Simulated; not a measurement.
The starting structures come from a database of crystals and need not be the phases stable at ambient conditions.

# Evanescent states of ScOF (P4/nmm, not sure to be the ambient phase, 6 atoms a cell, 11.3 Å³ an atom, -5 GPa at this level) along the normal of (110)

Calculation: r2SCAN (plane waves, PAW).

No gap correction and no spin-orbit coupling.

Energies count from the valence-band top; κ is the least over a 6×6 mesh across the current.

```tsv
E (eV)	κ (1/Å)	where
0.12	0.138	off Γ
0.34	0.233	off Γ
0.57	0.278	Γ
0.81	0.307	Γ
1.03	0.330	Γ
1.26	(withheld)	Γ
1.50	(withheld)	Γ
1.73	(withheld)	Γ
1.96	(withheld)	Γ
2.19	(withheld)	Γ
2.42	(withheld)	Γ
2.65	(withheld)	Γ
2.88	(withheld)	Γ
3.10	(withheld)	Γ
3.33	(withheld)	Γ
3.56	(withheld)	Γ
3.79	0.375	Γ
4.03	0.358	Γ
4.25	0.333	Γ
4.49	0.290	Γ
4.71	0.201	Γ
```

Question: Fill in the missing entries.

Answer: 
- 1.26, κ (1/Å): 0.349
- 1.50, κ (1/Å): 0.364
- 1.73, κ (1/Å): 0.376
- 1.96, κ (1/Å): 0.386
- 2.19, κ (1/Å): 0.393
- 2.42, κ (1/Å): 0.398
- 2.65, κ (1/Å): 0.400
- 2.88, κ (1/Å): 0.401
- 3.10, κ (1/Å): 0.399
- 3.33, κ (1/Å): 0.394
- 3.56, κ (1/Å): 0.387
